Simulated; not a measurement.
Start of a relaxation of (Ba,Bi)(Ti,Al)O3 alloy cell Al3BaBi3TiO12 (tetragonal polar perovskite start), prepared with a machine-learned potential:

```
CELL_PARAMETERS angstrom
      3.78265     3.69205     4.58109
     -3.79540     3.79610    -4.66333
     -3.70819     3.70476     4.50325
ATOMIC_POSITIONS crystal
  Ti 0.49950 0.45511 0.53102
  Al 0.50019 0.95977 0.06528
  Al 0.98067 0.44284 0.05296
  Al 0.01962 0.96185 0.53417
  Bi 0.96597 0.37738 0.58670
  Bi 0.03063 0.90858 0.05438
  Ba 0.49923 0.48283 0.01867
  Bi 0.50250 0.90416 0.55937
  O  0.24923 0.50006 0.76247
  O  0.24821 0.00420 0.24116
  O  0.76095 0.52379 0.22742
  O  0.74661 0.99885 0.75489
  O  0.23778 0.26312 0.48822
  O  0.25230 0.74941 0.00408
  O  0.75196 0.25836 0.98668
  O  0.75016 0.75053 0.51347
  O  0.50038 0.25178 0.71639
  O  0.50888 0.77381 0.26395
  O  0.95468 0.25461 0.28026
  O  0.04056 0.79856 0.73883
```

Computed with PBE (plane waves to 420 eV, PAW). Scalar-relativistic, without spin–orbit coupling; the runs are not spin-polarised. Its k-point mesh 4×4×4, Fermi–Dirac width 0.01 eV.

Held fixed: nothing of the cell; free forces relaxed under 0.03 eV/Å.

Question: What does it relax into, and how much energy is released?

Answer: The energy falls by 0.054 eV, and the end has space group P1.

```
CELL_PARAMETERS angstrom
      3.79704     3.69041     4.59401
     -3.80309     3.79401    -4.68173
     -3.69624     3.69628     4.49995
ATOMIC_POSITIONS crystal
  Ti 0.50010 0.45452 0.53135
  Al 0.49968 0.95755 0.06499
  Al 0.98289 0.44271 0.05235
  Al 0.01759 0.95966 0.53495
  Bi 0.98075 0.38655 0.58159
  Bi 0.02116 0.90607 0.05843
  Ba 0.49942 0.47325 0.02352
  Bi 0.50330 0.90397 0.56821
  O  0.24965 0.50510 0.75743
  O  0.24625 0.00109 0.24207
  O  0.76413 0.52357 0.23022
  O  0.74584 0.00404 0.74996
  O  0.23591 0.25956 0.49365
  O  0.25416 0.75708 0.99557
  O  0.75307 0.25591 0.98809
  O  0.74876 0.75504 0.50954
  O  0.49905 0.25641 0.71797
  O  0.50112 0.76363 0.26251
  O  0.96932 0.26189 0.27323
  O  0.02786 0.79200 0.74477
```
